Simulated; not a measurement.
Take GaN in the zinc blende structure (space group F-43m, No. 216; a = 4.549 Å) as the base. Axes: x, y, z lie along the cube axes.

It is then changed as follows: the cell is stretched by 1.91 % along x with no lateral relaxation, atoms relaxed at fixed cell.

Levels (PAW): PBE (420 eV, no spin-orbit coupling); r2SCAN (500 eV, no spin-orbit coupling).

The geometry is relaxed with PBE.

| Item | Value |
|---|---|
| PBE band gap | 1.39 eV |
| PBE width of the top valence band | 3.44 eV |
| PBE pressure | -3.14 GPa |

**Question.** What does r2SCAN give at this geometry for the band gap, width of the top valence band and pressure?

**Answer.** The band gap goes up by 0.396 eV (1.39 eV → 1.78 eV); the width of the top valence band increases by 0.06 eV, from 3.44 eV to 3.50 eV; the pressure shrinks by 6.09 GPa to -9.23 GPa.

Single points use the geometry relaxed with PBE. Their cutoffs differ, which shifts pressures a little. The cells carry an imposed strain or load. Whether these cells are dynamically stable was not tested. This is not the structure that GaN has at room temperature and ambient pressure.
